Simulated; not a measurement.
Abridged output:

```
Relaxation: its limit of steps is 60 (relax.max_steps)
Pseudopotential: Ti, paw, valence charge 12
Pseudopotential: B, paw, valence charge 3
Crystal: 3 atoms, lattice volume = 24.615 Å³
Basis set: ecut = 420 eV, 467 PW (Γ), exchange–correlation on 48×48×48 points (8 copies of the dense FFT grid, shifted against one another)
Bands: 13, of which v1, the nominal top of the filled ones, is band 9 counted from 1 (8 counted from 0)
Symmetry: 24 space group operations
k-points: 126 of 1690
Functional: x = slater, c = lda
SCF iter   1: F=—  HF=-2753.306027 eV  |F-HF|=—  |Δ(HF+E_count)|=         —  Δρ=6.06e-3  dr2=4.72e-3  ethr=1.77e-3  ⟨swp⟩=4.5  Hψ=7761  notcnv=0
SCF iter   2: F=—  HF=-2753.304818 eV  |F-HF|=—  |Δ(HF+E_count)|=   1.21e-3  Δρ=3.24e-3  dr2=1.90e-3  ethr=2.62e-5  ⟨swp⟩=2.6  Hψ=3614  notcnv=0
SCF 1 converged in 6 iterations: F = -2753.304317 eV  dr2 = 1.52e-10
relax step   1: F+E_penalty+E_count = -2753.30431685 eV  Δ(F+E_penalty+E_count) = +0.000e0 eV  max|allowed force component| = 2.837e-16 eV/Å  Δτ_max = 0.0000 Å  P = -0.991 GPa  Ω = 24.615 Å³  (6 SCF iters, dr2 threshold 1.00e-7 eV, accepted)
[... steps on the carried basis left out ...]
relax step   5: F+E_penalty+E_count = -2753.30345778 eV  Δ(F+E_penalty+E_count) = -1.611e-4 eV  max|allowed force component| = 6.353e-16 eV/Å  Δτ_max = 0.0000 Å  P = -1.991 GPa  Ω = 24.706 Å³  stress off target by 1.10e-2 GPa  SCF on the basis re-selected at this cell (its energy is not comparable with the rows above)  (8 SCF iters)
SCF converged after 8 iterations
Free energy (F): -2753.303458 eV
Internal energy: -2753.300114 eV  (E = F + TS)
E sigma→0 (E₀):  -2753.301786 eV
Entropy (-TS):   -0.003343 eV (-1.114 meV/atom)
Fermi energy:    15.513452 eV
--- Forces (eV/Å), atoms counted from 1 ---
  atom   1  Ti    -0.00000000     0.00000000     0.00000000
  atom   2  B      0.00000000     0.00000000    -0.00000000
  atom   3  B     -0.00000000    -0.00000000     0.00000000
--- Stress (GPa, compression-positive) ---
       -1.988984       0.000000      -0.000000
        0.000000      -1.988984       0.000000
       -0.000000       0.000000      -1.995379
  P = ⅓ Tr σ = -1.9911 GPa (-19.911 kbar)
--- Relaxed structure (4 steps of the walk, 4 accepted, 1 SCFs on fresh bases) ---
  cell:  # Å, volume = 24.7063 Å³
    - [3.000232243108619, 7.407867510619215e-33, 6.614167420195727e-35]
    - [-1.5001161215543095, 2.598277339785234, 1.2617669529431484e-19]
    - [-2.095067154776302e-34, 1.5383318317262298e-19, 3.1693350717590376]
  atoms:
    - { symbol: Ti, position: [-9.392478053470711e-36, 4.173897020552486e-35, 0.0] }
    - { symbol: B, position: [0.6666666666666667, 0.33333333333333337, 0.5] }
    - { symbol: B, position: [0.33333333333333337, 0.6666666666666667, 0.5] }
```

Question: What was computed, and what are the main results?

Answer: TiB2, 3 atoms in the cell, with LDA (PAW; 420 eV plane waves; no SOC), from a series relaxed to a target (pressure −2 GPa). The last SCF converged to F = -2753.303458 eV, or -917.7678 eV per atom, at a pressure of -1.99 GPa. The total energy compares only with runs of the same code, potentials and settings.

The compound has no gap here, and was solved on a Γ-centred 13×13×10 k-mesh with 0.05 eV Fermi–Dirac smearing. Load acts through the strain it causes; cell and atoms are relaxed under it. Whether these cells are dynamically stable was not tested. The final runs are not spin-polarised. The cell was made from TiB$_{2}$ (space group P6/mmm, No. 191) by this change: pressure −2 GPa.

Keys are those of the program.
